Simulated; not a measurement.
Step 3 of the relaxation of N on the O site in rock-salt MgO, charge 0: positions (Å) and forces (eV/Å). All values below come from PBE, PAW (plane waves to 420 eV). 2×2×2 shifted k-points, spin-polarised from a moment of 1 μB. The relaxation began from the geometry relaxed at the charge before, with small random moves.

```
64
Lattice="8.5072 0.0000 0.0000 0.0000 8.5072 0.0000 0.0000 0.0000 8.5072" Properties=species:S:1:pos:R:3:forces:R:3 pbc="T T T"
Mg     0.0008     0.0171    -0.0028   -0.0752   -0.1298    0.0989
Mg     0.1338     2.1602     2.1135   -0.9754   -0.0915    0.1255
Mg     2.1605     0.1397     2.1256   -0.1124   -0.9798    0.0619
Mg     2.1462     2.1552    -0.0184   -0.0297   -0.0597   -0.0633
N      0.0030    -0.0080     2.1313   -0.0701    0.1028    0.0011
O      0.0236     2.1494    -0.0133    0.0295    0.0678   -0.0465
O      2.1330     0.0328    -0.0045    0.1252    0.0206   -0.1241
O      2.1924     2.1958     2.1264   -0.1581   -0.1189   -0.0064
Mg    -0.0056    -0.0125     4.2648    0.0385    0.1069   -0.0879
Mg     0.0062     2.1319     6.3838   -0.0231   -0.0323   -0.0439
Mg     2.1227     0.0138     6.3847   -0.0099   -0.0008   -0.0107
Mg     2.1368     2.1436     4.2741   -0.0174   -0.0241    0.0506
O     -0.0071     0.0031     6.3863    0.0372   -0.0074   -0.0171
O      0.0211     2.1324     4.2598    0.0248    0.1465    0.1339
O      2.1311     0.0279     4.2650    0.1490    0.0110    0.1561
O      2.1346     2.1417     6.3822    0.0652    0.0749    0.0077
Mg    -0.0045     4.2593    -0.0094   -0.0083    0.0337    0.0700
Mg    -0.1444     6.3491     2.1482    0.9944    0.0694   -0.1288
Mg     2.1251     4.2823     2.1307   -0.0791    0.2058    0.0223
Mg     2.1016     6.3994     0.0039   -0.1555    0.1704    0.2338
O     -0.0051     4.2560     2.1317    0.0039   -0.0128   -0.0121
O     -0.0327     6.3785     0.0036   -0.0009   -0.1775   -0.1762
O      2.1225     4.2779     0.0079    0.0694   -0.0359   -0.0209
O      2.0208     6.4853     2.1365    0.5534   -0.5684   -0.0359
Mg    -0.0052     4.2515     4.2692   -0.0035   -0.0241   -0.0512
Mg    -0.0146     6.3803     6.3870   -0.0237    0.0245    0.0373
Mg     2.1243     4.2687     6.3813   -0.0441    0.0107   -0.0014
Mg     2.1025     6.4023     4.2609   -0.1069    0.1139   -0.2244
O     -0.0062     4.2552     6.3839    0.0217    0.0010    0.0108
O     -0.0339     6.3610     4.2774   -0.0106   -0.0536    0.0586
O      2.1220     4.2733     4.2525    0.0527   -0.0338    0.0218
O      2.1127     6.3910     6.3857    0.0119   -0.0099    0.0053
Mg     4.2493     0.0020    -0.0083    0.0253    0.0134    0.0467
Mg     4.2778     2.1332     2.1297    0.1934   -0.0854    0.0093
Mg     6.3413    -0.1386     2.1337    0.1117    0.9929   -0.0650
Mg     6.3919     2.1162     0.0042    0.1299   -0.1798    0.1740
O      4.2507     0.0014     2.1299   -0.0081    0.0018    0.0018
O      4.2690     2.1306     0.0055   -0.0409    0.0804   -0.0012
O      6.3664    -0.0205    -0.0031   -0.1358   -0.0375   -0.1169
O      6.4756     2.0285     2.1274   -0.5275    0.5390    0.0093
Mg     4.2489     0.0011     4.2692   -0.0164   -0.0008   -0.0443
Mg     4.2608     2.1306     6.3817    0.0395   -0.0460   -0.0073
Mg     6.3750    -0.0079     6.3868    0.0108    0.0056    0.0118
Mg     6.3973     2.1064     4.2532    0.1277   -0.1177   -0.1771
O      4.2499     0.0029     6.3851   -0.0250   -0.0106   -0.0042
O      4.2692     2.1269     4.2523   -0.0414    0.0575    0.0021
O      6.3638    -0.0311     4.2669   -0.0855    0.0039    0.0838
O      6.3830     2.1197     6.3821    0.0016    0.0240    0.0101
Mg     4.2493     4.2579     0.0006    0.0058    0.0001    0.0154
Mg     4.2223     6.3782     2.1304   -0.2103    0.0852    0.0278
Mg     6.3718     4.2309     2.1322    0.0856   -0.2152    0.0060
Mg     6.3589     6.3633    -0.0144    0.0482    0.0750   -0.0538
O      4.2494     4.2566     2.1331   -0.0080   -0.0057   -0.0354
O      4.2285     6.3839     0.0086    0.0315   -0.0759   -0.0097
O      6.3757     4.2387     0.0073   -0.0706    0.0261   -0.0029
O      6.3067     6.3136     2.1361    0.1383    0.1382   -0.0121
Mg     4.2479     4.2543     4.2611    0.0057   -0.0040   -0.0273
Mg     4.2335     6.3812     6.3849    0.0139    0.0442   -0.0029
Mg     6.3739     4.2417     6.3839    0.0320   -0.0121   -0.0142
Mg     6.3551     6.3613     4.2808   -0.0020    0.0076    0.0778
O      4.2493     4.2552     6.3813   -0.0169    0.0098    0.0364
O      4.2272     6.3820     4.2555    0.0400   -0.0622    0.0117
O      6.3746     4.2340     4.2546   -0.0544    0.0356    0.0020
O      6.3625     6.3713     6.3865   -0.0709   -0.0872    0.0033
```

The cell's energy here lies 0.29 eV above the relaxed end, reached after 15 steps.
